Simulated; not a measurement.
# La2O3: element substitutions

The reference is La2O3 (space group P-3m1, No. 164).

```xyz
5
Lattice="3.9061 0.0000 0.0000 -1.9531 3.3828 0.0000 0.0000 0.0000 6.0400" Properties=species:S:1:pos:R:3 pbc="T T T"
La     0.0000     2.2552     1.4820
La     1.9531     1.1276     4.5580
O      0.0000     0.0000     0.0000
O      0.0000     2.2552     3.9019
O      1.9531     1.1276     2.1381
```

Each row replaces one element on all its sites; cell and atoms are relaxed.

Levels (PAW): PBEsol (420 eV, no spin-orbit coupling); r2SCAN (500 eV, scalar-relativistic without spin-orbit coupling); HSE06 (420 eV, no SOC).

Band gaps by level, all at the geometries relaxed with PBEsol:

| case | PBEsol | r2SCAN | HSE06 |
|---|---|---|---|
| base | 3.77 eV | 4.23 eV | 5.30 eV |
| O → N | zero | zero | – |
| O → Se | 1.68 eV | 2.11 eV | ___ |
| O → S | 2.11 eV | ___ | ___ |

**Question.** What belongs in the blanks?

**Answer.** 
- O → Se, HSE06: 2.42 eV
- O → S, r2SCAN: 2.57 eV
- O → S, HSE06: 3.01 eV

Other magnetic orders, which the real material may have, were not ruled out. Single points use the geometry relaxed with PBEsol. HSE06 gaps are upper bounds (no full band path). No phonon test of stability was made. As relaxed here, La2N3, La2Se3 and La2S3 are hypothetical phases, not in the database extracts checked.
